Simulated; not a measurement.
Step 4 of a relaxation of a melt-quenched model of amorphous silicon nitride (Si$_{45}$N$_{60}$). It is a model cell: composition and starting density were chosen by hand, and all elements were melted together.

```
CELL_PARAMETERS angstrom
     10.51877     0.00000     0.00000
      0.00000    10.51877     0.00000
      0.00000     0.00000    10.51877
ATOMIC_POSITIONS crystal
  Si 0.30442 0.24011 0.65149
  Si 0.88862 0.19282 0.31387
  Si 0.13991 0.27913 0.29563
  Si 0.13764 0.58097 0.30765
  Si 0.34766 0.44268 0.39063
  Si 0.00742 0.88195 0.76479
  Si 0.81631 0.26990 0.94303
  Si 0.14821 0.44624 0.78823
  Si 0.71731 0.99486 0.87632
  Si 0.30966 0.07016 0.12194
  Si 0.76037 0.25006 0.66015
  Si 0.97683 0.10515 0.79067
  Si 0.33098 0.79997 0.18879
  Si 0.69837 0.03683 0.37764
  Si 0.24789 0.83675 0.94010
  Si 0.90162 0.70234 0.22777
  Si 0.75545 0.54687 0.95464
  Si 0.80735 0.79595 0.04855
  Si 0.47322 0.85131 0.74951
  Si 0.74802 0.49967 0.49672
  Si 0.96767 0.30167 0.56376
  Si 0.69422 0.77727 0.30051
  Si 0.60710 0.58436 0.72295
  Si 0.02372 0.66052 0.89874
  Si 0.24874 0.56429 0.04107
  Si 0.49480 0.45146 0.11865
  Si 0.12940 0.62462 0.61480
  Si 0.47369 0.86528 0.44986
  Si 0.06471 0.19447 0.05783
  Si 0.53999 0.57821 0.41053
  Si 0.32352 0.28881 0.94259
  Si 0.96693 0.96426 0.24083
  Si 0.56674 0.30812 0.78353
  Si 0.69045 0.33702 0.27444
  Si 0.57361 0.92529 0.11793
  Si 0.23047 0.99946 0.36874
  Si 0.38016 0.48287 0.62803
  Si 0.94293 0.42561 0.15238
  Si 0.49182 0.68773 0.97145
  Si 0.89484 0.53310 0.69384
  Si 0.93901 0.72674 0.49664
  Si 0.26482 0.98044 0.67779
  Si 0.02187 0.97693 0.48529
  Si 0.53949 0.06645 0.63262
  Si 0.57024 0.18846 0.03953
  N  0.99240 0.56879 0.22617
  N  0.90905 0.17159 0.65414
  N  0.62626 0.58276 0.56365
  N  0.25550 0.91450 0.09197
  N  0.24805 0.13873 0.27372
  N  0.53638 0.71155 0.80911
  N  0.32418 0.68513 0.96211
  N  0.85013 0.34085 0.24868
  N  0.08763 0.92292 0.34120
  N  0.56031 0.73976 0.38104
  N  0.49916 0.45320 0.73886
  N  0.57956 0.99523 0.48537
  N  0.66796 0.93372 0.25346
  N  0.24331 0.54803 0.69330
  N  0.58759 0.31712 0.14333
  N  0.97219 0.20938 0.91956
  N  0.39287 0.56651 0.48895
  N  0.84814 0.76285 0.37074
  N  0.07904 0.33238 0.14566
  N  0.93810 0.84279 0.13915
  N  0.74691 0.69381 0.16810
  N  0.59324 0.97316 0.76126
  N  0.87539 0.97283 0.82403
  N  0.71638 0.13670 0.98207
  N  0.75613 0.55076 0.78622
  N  0.11695 0.52634 0.93598
  N  0.34459 0.42768 0.03833
  N  0.00750 0.65071 0.73255
  N  0.48008 0.06365 0.10163
  N  0.71701 0.19146 0.34674
  N  0.87442 0.58845 0.54448
  N  0.81213 0.35993 0.55275
  N  0.84359 0.42011 0.01457
  N  0.60149 0.21514 0.64300
  N  0.48329 0.78856 0.11069
  N  0.87805 0.02395 0.38737
  N  0.09200 0.80677 0.89419
  N  0.24867 0.31370 0.79157
  N  0.33938 0.34378 0.53840
  N  0.97915 0.85690 0.59464
  N  0.18331 0.02634 0.52913
  N  0.73150 0.30922 0.80971
  N  0.23129 0.16987 0.01532
  N  0.87193 0.67202 0.96218
  N  0.01841 0.41234 0.68662
  N  0.67003 0.47951 0.35738
  N  0.68408 0.88604 0.99447
  N  0.44927 0.49489 0.27321
  N  0.19623 0.42922 0.34032
  N  0.10912 0.01618 0.75798
  N  0.09873 0.65849 0.45947
  N  0.35433 0.89132 0.33288
  N  0.40230 0.86067 0.59890
  N  0.37888 0.10425 0.66759
  N  0.48073 0.24682 0.91103
  N  0.32973 0.90181 0.81747
  N  0.97592 0.11338 0.17783
  N  0.02404 0.24776 0.41620
  N  0.23468 0.65521 0.19281
  N  0.58630 0.55264 0.00896
```

Calculation: PBE, scalar-relativistic without spin-orbit coupling (plane waves to 420 eV, PAW). Sampling: the zone centre alone; Fermi-Dirac width 0.02 eV; no spin polarisation.

**Question.** List the forces that the calculation returns.

**Answer.** 
```json
[
 {"atom": "Si1", "Fx": "-0.02", "Fy": "0.17", "Fz": "0.00"},
 {"atom": "Si2", "Fx": "0.02", "Fy": "-0.04", "Fz": "-0.03"},
 {"atom": "Si3", "Fx": "0.03", "Fy": "-0.03", "Fz": "0.00"},
 {"atom": "Si4", "Fx": "-0.06", "Fy": "0.04", "Fz": "0.10"},
 {"atom": "Si5", "Fx": "0.05", "Fy": "0.05", "Fz": "0.07"},
 {"atom": "Si6", "Fx": "0.03", "Fy": "0.25", "Fz": "-0.01"},
 {"atom": "Si7", "Fx": "0.00", "Fy": "-0.04", "Fz": "0.01"},
 {"atom": "Si8", "Fx": "0.10", "Fy": "-0.03", "Fz": "0.08"},
 {"atom": "Si9", "Fx": "0.00", "Fy": "-0.01", "Fz": "-0.08"},
 {"atom": "Si10", "Fx": "-0.04", "Fy": "0.01", "Fz": "-0.01"},
 {"atom": "Si11", "Fx": "-0.03", "Fy": "-0.05", "Fz": "-0.03"},
 {"atom": "Si12", "Fx": "-0.04", "Fy": "-0.08", "Fz": "0.01"},
 {"atom": "Si13", "Fx": "0.02", "Fy": "-0.02", "Fz": "0.00"},
 {"atom": "Si14", "Fx": "-0.03", "Fy": "-0.02", "Fz": "0.02"},
 {"atom": "Si15", "Fx": "0.02", "Fy": "0.04", "Fz": "0.02"},
 {"atom": "Si16", "Fx": "-0.08", "Fy": "0.03", "Fz": "-0.01"},
 {"atom": "Si17", "Fx": "-0.01", "Fy": "0.10", "Fz": "0.01"},
 {"atom": "Si18", "Fx": "-0.01", "Fy": "-0.11", "Fz": "0.01"},
 {"atom": "Si19", "Fx": "-0.02", "Fy": "0.05", "Fz": "-0.20"},
 {"atom": "Si20", "Fx": "0.06", "Fy": "0.02", "Fz": "-0.02"},
 {"atom": "Si21", "Fx": "0.00", "Fy": "-0.15", "Fz": "0.00"},
 {"atom": "Si22", "Fx": "-0.01", "Fy": "-0.02", "Fz": "0.03"},
 {"atom": "Si23", "Fx": "-0.01", "Fy": "0.00", "Fz": "0.01"},
 {"atom": "Si24", "Fx": "-0.09", "Fy": "0.03", "Fz": "-0.10"},
 {"atom": "Si25", "Fx": "0.02", "Fy": "-0.03", "Fz": "0.00"},
 {"atom": "Si26", "Fx": "0.01", "Fy": "0.03", "Fz": "-0.05"},
 {"atom": "Si27", "Fx": "-0.16", "Fy": "-0.16", "Fz": "-0.09"},
 {"atom": "Si28", "Fx": "-0.03", "Fy": "0.04", "Fz": "0.16"},
 {"atom": "Si29", "Fx": "0.02", "Fy": "-0.02", "Fz": "0.02"},
 {"atom": "Si30", "Fx": "-0.11", "Fy": "0.08", "Fz": "-0.01"},
 {"atom": "Si31", "Fx": "-0.05", "Fy": "0.03", "Fz": "0.01"},
 {"atom": "Si32", "Fx": "0.01", "Fy": "0.06", "Fz": "0.06"},
 {"atom": "Si33", "Fx": "-0.01", "Fy": "0.00", "Fz": "-0.05"},
 {"atom": "Si34", "Fx": "-0.02", "Fy": "0.01", "Fz": "-0.02"},
 {"atom": "Si35", "Fx": "0.00", "Fy": "0.01", "Fz": "-0.03"},
 {"atom": "Si36", "Fx": "0.00", "Fy": "-0.01", "Fz": "0.06"},
 {"atom": "Si37", "Fx": "-0.02", "Fy": "-0.02", "Fz": "-0.04"},
 {"atom": "Si38", "Fx": "-0.01", "Fy": "-0.02", "Fz": "0.06"},
 {"atom": "Si39", "Fx": "0.04", "Fy": "-0.02", "Fz": "0.01"},
 {"atom": "Si40", "Fx": "-0.17", "Fy": "-0.01", "Fz": "0.00"},
 {"atom": "Si41", "Fx": "0.08", "Fy": "0.14", "Fz": "0.14"},
 {"atom": "Si42", "Fx": "-0.02", "Fy": "-0.03", "Fz": "-0.05"},
 {"atom": "Si43", "Fx": "0.03", "Fy": "-0.14", "Fz": "0.10"},
 {"atom": "Si44", "Fx": "-0.07", "Fy": "-0.23", "Fz": "-0.02"},
 {"atom": "Si45", "Fx": "0.00", "Fy": "0.01", "Fz": "0.03"},
 {"atom": "N46", "Fx": "-0.05", "Fy": "-0.06", "Fz": "-0.08"},
 {"atom": "N47", "Fx": "-0.06", "Fy": "0.05", "Fz": "-0.05"},
 {"atom": "N48", "Fx": "-0.01", "Fy": "-0.01", "Fz": "0.04"},
 {"atom": "N49", "Fx": "0.02", "Fy": "-0.04", "Fz": "-0.07"},
 {"atom": "N50", "Fx": "0.03", "Fy": "0.01", "Fz": "-0.01"},
 {"atom": "N51", "Fx": "-0.01", "Fy": "0.05", "Fz": "0.04"},
 {"atom": "N52", "Fx": "-0.04", "Fy": "0.07", "Fz": "-0.06"},
 {"atom": "N53", "Fx": "0.01", "Fy": "0.05", "Fz": "-0.06"},
 {"atom": "N54", "Fx": "0.05", "Fy": "0.00", "Fz": "-0.04"},
 {"atom": "N55", "Fx": "0.03", "Fy": "0.03", "Fz": "-0.03"},
 {"atom": "N56", "Fx": "0.00", "Fy": "0.03", "Fz": "-0.03"},
 {"atom": "N57", "Fx": "0.09", "Fy": "0.11", "Fz": "-0.05"},
 {"atom": "N58", "Fx": "0.02", "Fy": "0.02", "Fz": "-0.04"},
 {"atom": "N59", "Fx": "0.04", "Fy": "0.25", "Fz": "0.04"},
 {"atom": "N60", "Fx": "0.03", "Fy": "-0.03", "Fz": "0.00"},
 {"atom": "N61", "Fx": "0.05", "Fy": "0.01", "Fz": "0.00"},
 {"atom": "N62", "Fx": "0.01", "Fy": "-0.03", "Fz": "0.03"},
 {"atom": "N63", "Fx": "-0.01", "Fy": "-0.07", "Fz": "-0.07"},
 {"atom": "N64", "Fx": "0.01", "Fy": "0.02", "Fz": "-0.02"},
 {"atom": "N65", "Fx": "0.00", "Fy": "0.03", "Fz": "-0.02"},
 {"atom": "N66", "Fx": "0.02", "Fy": "0.00", "Fz": "0.01"},
 {"atom": "N67", "Fx": "0.08", "Fy": "0.03", "Fz": "0.06"},
 {"atom": "N68", "Fx": "-0.03", "Fy": "0.00", "Fz": "0.05"},
 {"atom": "N69", "Fx": "-0.01", "Fy": "0.02", "Fz": "0.05"},
 {"atom": "N70", "Fx": "0.03", "Fy": "0.03", "Fz": "0.02"},
 {"atom": "N71", "Fx": "0.07", "Fy": "0.00", "Fz": "0.06"},
 {"atom": "N72", "Fx": "0.02", "Fy": "0.04", "Fz": "0.02"},
 {"atom": "N73", "Fx": "0.27", "Fy": "-0.13", "Fz": "0.03"},
 {"atom": "N74", "Fx": "0.00", "Fy": "0.01", "Fz": "0.01"},
 {"atom": "N75", "Fx": "0.04", "Fy": "-0.04", "Fz": "0.05"},
 {"atom": "N76", "Fx": "-0.13", "Fy": "-0.04", "Fz": "-0.01"},
 {"atom": "N77", "Fx": "0.02", "Fy": "0.09", "Fz": "0.14"},
 {"atom": "N78", "Fx": "-0.03", "Fy": "-0.04", "Fz": "-0.02"},
 {"atom": "N79", "Fx": "0.04", "Fy": "0.04", "Fz": "0.00"},
 {"atom": "N80", "Fx": "0.00", "Fy": "0.02", "Fz": "0.01"},
 {"atom": "N81", "Fx": "-0.03", "Fy": "0.08", "Fz": "-0.03"},
 {"atom": "N82", "Fx": "-0.08", "Fy": "-0.12", "Fz": "-0.17"},
 {"atom": "N83", "Fx": "0.02", "Fy": "-0.12", "Fz": "0.05"},
 {"atom": "N84", "Fx": "-0.05", "Fy": "-0.06", "Fz": "-0.01"},
 {"atom": "N85", "Fx": "-0.11", "Fy": "-0.18", "Fz": "-0.05"},
 {"atom": "N86", "Fx": "0.01", "Fy": "-0.10", "Fz": "-0.01"},
 {"atom": "N87", "Fx": "0.05", "Fy": "0.01", "Fz": "0.02"},
 {"atom": "N88", "Fx": "0.00", "Fy": "-0.03", "Fz": "0.00"},
 {"atom": "N89", "Fx": "-0.07", "Fy": "0.00", "Fz": "0.02"},
 {"atom": "N90", "Fx": "0.00", "Fy": "0.07", "Fz": "-0.18"},
 {"atom": "N91", "Fx": "0.00", "Fy": "-0.08", "Fz": "0.02"},
 {"atom": "N92", "Fx": "0.03", "Fy": "0.02", "Fz": "0.00"},
 {"atom": "N93", "Fx": "0.04", "Fy": "-0.06", "Fz": "0.00"},
 {"atom": "N94", "Fx": "0.03", "Fy": "0.03", "Fz": "0.05"},
 {"atom": "N95", "Fx": "0.03", "Fy": "0.10", "Fz": "0.03"},
 {"atom": "N96", "Fx": "0.16", "Fy": "0.05", "Fz": "0.14"},
 {"atom": "N97", "Fx": "-0.06", "Fy": "0.00", "Fz": "-0.01"},
 {"atom": "N98", "Fx": "0.14", "Fy": "0.01", "Fz": "0.06"},
 {"atom": "N99", "Fx": "-0.03", "Fy": "0.05", "Fz": "0.03"},
 {"atom": "N100", "Fx": "0.00", "Fy": "0.01", "Fz": "-0.03"},
 {"atom": "N101", "Fx": "-0.07", "Fy": "-0.03", "Fz": "-0.05"},
 {"atom": "N102", "Fx": "-0.02", "Fy": "0.00", "Fz": "-0.05"},
 {"atom": "N103", "Fx": "0.01", "Fy": "0.02", "Fz": "0.01"},
 {"atom": "N104", "Fx": "0.02", "Fy": "-0.02", "Fz": "0.00"},
 {"atom": "N105", "Fx": "-0.01", "Fy": "-0.04", "Fz": "0.03"}
]
```
(forces in eV/Å)
